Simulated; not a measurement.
## Point defect Al interstitial in NiAl (Pm-3m)

Calculation: PBE, PAW (plane waves to 420 eV). Cell and caveats: 54-site cell; 4×4×4 shifted k-points; start: void with 2Al2Ni nearest; no Hubbard U; finite-size errors of tenths of an eV; the relaxation kept the symmetry of the starting site; relaxed from one start, so a lower configuration may exist.

Neighbours after relaxation, in Å: of the Al atom: Ni 2.14, Ni 2.14, Al 2.32, Al 2.32.

Formation energies E_f are those of the neutral cell. Chemical conditions: Al-rich (Δμ(Al) = -0.45 eV, bounded by Al3Ni2 (P-3m1); only phases computed here count, gases as isolated molecules at 0 K); Ni-rich (Δμ(Al) = -1.02 eV, bounded by Al3Ni5 (Cmmm); only phases computed here count, gases as isolated molecules at 0 K). Reference phases: Al: fcc Al.

The name describes the start; the neighbours show where the added atom ended.

```tsv
charge	moment (μB)	point group	largest move off a lattice site (Å)	E_f, Al-rich (eV)	E_f, Ni-rich (eV)
0	not spin-polarised	C2v	0.69	5.82	6.39
```

Point groups are those of the whole cell at tolerances of 0.03 and 0.1 Å ("near" where only the looser one holds); none is given for unsettled states.
